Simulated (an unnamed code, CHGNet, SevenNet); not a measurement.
ZrAl3 (Pm-3m, No. 221, 4 atoms in the cell; start mp-569775; a measured phase of this formula has another space group): properties by level of theory

| level (code) | equilibrium lattice constant a (Å) | formation enthalpy (eV/atom) |
|---|---|---|
| CHGNet 0.3.0 | 4.105 | -0.550 |
| SevenNet-0 | 4.105 | ? |
| SevenNet-l3i5 | 4.107 | -0.498 |
| LDA (unnamed code) | 4.039 | -0.490 |
| PBE (unnamed code) | 4.105 | -0.462 |
| PBEsol (unnamed code) | 4.072 | ? |

Problem. Fill in the missing entries.

Solution. 
- SevenNet-0, formation enthalpy (eV/atom): -0.535
- PBEsol (unnamed code), formation enthalpy (eV/atom): -0.477

Caveats: the relaxation could not lower the start's symmetry, so the cell can be a saddle point above a distorted one (CHGNet 0.3.0, SevenNet-0, SevenNet-l3i5, LDA, PBE, PBEsol). The unnamed code's density-functional and Hartree–Fock values are scalar-relativistic unless marked +SOC, with PAW data made under PBE.

The computed numbers hold no vibrational or temperature effects.

A start named mp-… is a Materials Project structure, which need not be a measured phase.
